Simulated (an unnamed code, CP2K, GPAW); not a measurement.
**Code comparison for TiGeSb (P4/nmm, 6 atoms in the cell)**

Self-consistent single point.

```
CELL_PARAMETERS angstrom
      3.66286     0.00000     0.00000
      0.00000     3.66286     0.00000
      0.00000     0.00000     8.17256
ATOMIC_POSITIONS crystal
  Ti 0.00000 0.50000 0.75285
  Ti 0.50000 0.00000 0.24715
  Ge 0.00000 0.00000 0.00000
  Ge 0.50000 0.50000 0.00000
  Sb 0.00000 0.50000 0.38354
  Sb 0.50000 0.00000 0.61646
```

Shared settings, as the unnamed code writes them: kpoints.mp_grid.grid = 7 7 3; scf.occupations.method = gaussian; scf.occupations.width = 0.136 eV. Potentials and cutoffs stand in the table.

```json
[
 {"code": "unnamed code", "model": "LDA (PW92), PAW files made with PBE", "pressure (GPa)": "-2.59", "largest force (eV/Å)": "0.048", "cutoff": "420 eV"},
 {"code": "GPAW", "model": "LDA (Perdew-Wang 92), GPAW PAW datasets LDA (gpaw-data 1.0.1)", "pressure (GPa)": "-2.59", "largest force (eV/Å)": "0.068", "cutoff": "800 eV"},
 {"code": "CP2K", "model": "LDA (Pade form), GPW, DZVP-MOLOPT-SR-GTH basis, GTH-PADE potentials (GTH_POTENTIALS)", "pressure (GPa)": "-1.77", "largest force (eV/Å)": "0.146", "cutoff": "grid 600 Ry"}
]
```

Size of the force on each atom (eV/Å): Sizes of forces hide their directions.

```
code      Ti1    Ti2    Ge3    Ge4    Sb5    Sb6
------  -----  -----  -----  -----  -----  -----
unnamed  0.028  0.028  0.000  0.000  0.048  0.048
GPAW    0.068  0.068  0.000  0.000  0.039  0.039
CP2K    0.000  0.000  0.000  0.000  0.146  0.146
```

On the unnamed code's run: spin-orbit coupling is off. Spin polarisation is off.

The spread over the programs that give each value: pressure within 0.82 GPa; largest force within 0.098 eV/Å.

CP2K uses small atom-centred bases, whose incompleteness enters pressures, forces and empty levels differently from a plane-wave cutoff. The unnamed code's pressure is given at a fixed set of plane waves, as the other plane-wave codes print theirs; with its correction for the finite basis it is -2.55 GPa. In the force vectors, CP2K (by 0.102) lies more than 0.08 eV/Å from the median of the plane-wave programs.

The starting cell comes from a database of computed structures (which also holds hypothetical and non-ambient phases and stackings), without a prior relaxation at this level. Its lattice was rescaled by a random factor within 2.5 % of one.

Keys are those of the unnamed code.
